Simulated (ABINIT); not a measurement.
Checking a run of ABINIT on GaAs (F-43m, 2 atoms in the cell). The aim is a self-consistent single point with DFT, PBE, plane waves, norm-conserving pseudopotentials (PseudoDojo nc-sr-05 PBE standard).

Cell that was meant: a = 4.0660 Å, b = 4.0660 Å, c = 4.0660 Å, α = 60.00°, β = 60.00°, γ = 60.00°.

Part of the input:

```
         0.0000000000    0.0000000000    0.0000000000
         0.2500000000    0.2500000000    0.2500000000
ecut 84 Ry
boxcutmin 1
occopt 3
tsmear 0.00367493
nband 19
```

Log, with long lists cut:

```
 Symmetries : space group F-4 3 m (#216); Bravais cF (face-center cubic)

 -outvars: echo values of preprocessed input variables --------
   [... lines left out ...]
  This situation might happen when optimizing the cell parameters.
  Your starting geometry might be crazy.
  See https://wiki.abinit.org/doku.php?id=howto:troubleshooting#incorrect_initial_geometry .

12 -101130 2 -1 1902                          pspcod,pspxc,lmax,lloc,mmax
     nproj     2     2     2

12 -101130 2 -1 1358                          pspcod,pspxc,lmax,lloc,mmax
     nproj     2     2     2

   1.50088479E+03                                ecore*ucvol(ha*bohr**3)

_setup2: Arith. and geom. avg. npw (full set) are    4166.744    4166.699
--- !BeginCycle
solver: {iscf: 7, nstep: 80, nline: 4, wfoptalg: 0, }
tolerances: {tolvrs: 1.00E-10, }
...

     iter   Etot(hartree)      deltaE(h)  residm     vres2
 ETOT  1  -179.96395784200    -1.800E+02 1.360E+00 5.275E+02
 ETOT  2  -182.28879339312    -2.325E+00 6.084E-02 3.567E+02
 ETOT  3  -182.59646280696    -3.077E-01 2.407E-01 1.046E+01
 ETOT  4  -182.60546364324    -9.001E-03 5.834E-03 4.336E-02
 ETOT  5  -182.60548994767    -2.630E-05 2.189E-03 3.280E-03
   [... 2 lines left out ...]
 ETOT  8  -182.60549235714     4.264E-08 8.492E-06 1.028E-06
 ETOT  9  -182.60549234389     1.325E-08 3.169E-06 2.741E-08
 ETOT 10  -182.60549234132     2.571E-09 5.485E-06 4.611E-10
 ETOT 11  -182.60549234115     1.614E-10 3.505E-06 1.708E-11
 At SCF step   11       vres2   =  1.71E-11 < tolvrs=  1.00E-10 =>converged.

 Cartesian components of stress tensor (hartree/bohr^3)
  sigma(1 1)= -2.42462715E-04  sigma(3 2)=  0.00000000E+00
  sigma(2 2)= -2.42462715E-04  sigma(3 1)=  0.00000000E+00
  sigma(3 3)= -2.42462715E-04  sigma(2 1)=  0.00000000E+00

 ----iterations are completed or convergence reached----

 reduced coordinates (array xred) for    2 atoms
       0.000000000000      0.000000000000      0.000000000000
       0.250000000000      0.250000000000      0.250000000000
 cartesian forces (eV/Angstrom) at end:
    1      0.00000000000000     0.00000000000000    -0.00000000000000
    2     -0.00000000000000    -0.00000000000000     0.00000000000000
   [... lines left out ...]
 Fermi (or HOMO) energy (hartree) =   0.13693   Average Vxc (hartree)=  -0.35726
 Fermi (or HOMO) energy (eV) =   3.72602   Average Vxc (eV)=  -9.72161
total_energy        : -1.82605492341154E+02
   [... lines left out ...]
total_energy_eV     : -4.96894814703944E+03
band_energy         : -1.61629137066115E+01
...

-Cartesian components of stress tensor (GPa)         [Pressure=  7.1335E+00 GPa]
- sigma(1 1)= -7.13349816E+00  sigma(3 2)=  0.00000000E+00
- sigma(2 2)= -7.13349816E+00  sigma(3 1)=  0.00000000E+00
- sigma(3 3)= -7.13349816E+00  sigma(2 1)=  0.00000000E+00

 Calculation completed.
```

**Question.** Is anything amiss in this input, and did it matter?

**Answer.** The run is not sound. The fault is a density cutoff or grid that is too coarse. The density and potential grid has to resolve products of orbitals and any augmentation charge. To fix it, restore the density cutoff. The run converged in 11 iterations without an error; against the sound input the free energy drops by 575 meV/atom and the pressure goes from 0.13 to 7.13 GPa.

The sound input it was made from differs as follows (other fixes are possible):
```diff
-boxcutmin 1
```

With that input, the run converged in 13 iterations: free energy E − TS -4967.80 eV; Fermi level (on the code's own zero) 3.72 eV; pressure 0.13 GPa (DFT, PBE, plane waves, norm-conserving pseudopotentials (PseudoDojo nc-sr-05 PBE standard)).

On the sound input: the starting cell comes from a database of computed structures (which also holds hypothetical and non-ambient phases and stackings), without a prior relaxation at this level. The run gives no clean gap (levels at the Fermi energy touch, overlap or are partly filled at this smearing), which alone does not show that the compound is a metal.
